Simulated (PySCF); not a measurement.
PySCF 2.14.0, PBE0/def2-svp: In(H)(Me)(OMe) (C[O][InH][CH3]), 11 atoms. The geometry is a generated start, not checked to be a minimum at this level.

```
Item                                                      Result
-------------------------------  -------------------------------
task                                         energy and gradient
method                                                      pbe0
basis                                                   def2-svp
mol.max_memory                                           7000 MB
mf.init_guess                                    minao (default)
mf.DIIS                                          CDIIS (default)
mf.diis_space                                        8 (default)
mf.conv_tol                                      1e-09 (default)
mf.grids.level                                       3 (default)
effective core potentials        those of the basis set, past Kr
basis functions (reference run)                              103
grid points (reference run)                               132848
```

```xyz
11

In    -0.6690     0.4160     0.5150
H     -2.2621    -0.2792     0.7247
C      0.5322     2.1521     1.1767
H      0.5646     2.2077     2.2608
H      0.1373     3.0770     0.7659
H      1.5184     1.9406     0.7685
O      0.4276    -0.7349    -0.6856
C      0.0162    -1.9437    -1.2604
H     -0.0318    -1.8412    -2.3508
H      0.7410    -2.7275    -1.0132
H     -0.9743    -2.2667    -0.9016
```

The reference run uses exact four-centre integrals. Single runs; times are not shown.

Settings tried, all else as in the reference:
- density fitting
- density fitting, auxbasis = autoaux
- density fitting, auxbasis = def2-universal-jfit
- density fitting of J alone, exact K

Q: Which settings reproduce the reference to 1.0 meV/atom in energy, 10 meV/Å in forces (largest component)?

A: Within it: density fitting; density fitting, auxbasis = autoaux; density fitting of J alone, exact K. Outside: density fitting, auxbasis = def2-universal-jfit.

```tsv
setting	energy against the reference	difference in forces (largest component)
density fitting	−0.16 meV/atom	1.3 meV/Å
density fitting, auxbasis = autoaux	+0.11 meV/atom	1.9 meV/Å
density fitting of J alone, exact K	−0.31 meV/atom	1.5 meV/Å
density fitting, auxbasis = def2-universal-jfit	+1600 meV/atom	1100 meV/Å
```

Total energies are compared; such shifts often cancel in part in energy differences. def2-universal-jfit is made for Coulomb alone and misses functions that exchange needs. Also tried and not ranked: density fitting, auxbasis = def2-universal-jkfit (same energy as a listed run); COSX exchange (sgx_fit, pjs) with fitted J, mf.with_df.grids_level_i = 1, mf.with_df.grids_level_f = 1 (gradient came out as NaN); COSX exchange (sgx_fit, pjs) with fitted J, mf.with_df.grids_level_i = 1, mf.with_df.grids_level_f = 2 (default) (gradient came out as NaN); COSX exchange (sgx_fit, pjs) with fitted J, mf.with_df.grids_level_i = 1, mf.with_df.grids_level_f = 3 (gradient came out as NaN); COSX exchange (sgx_fit, pjs) with fitted J, mf.with_df.grids_level_i = 1, mf.with_df.grids_level_f = 4 (gradient came out as NaN). The tolerance is a choice made for this comparison.
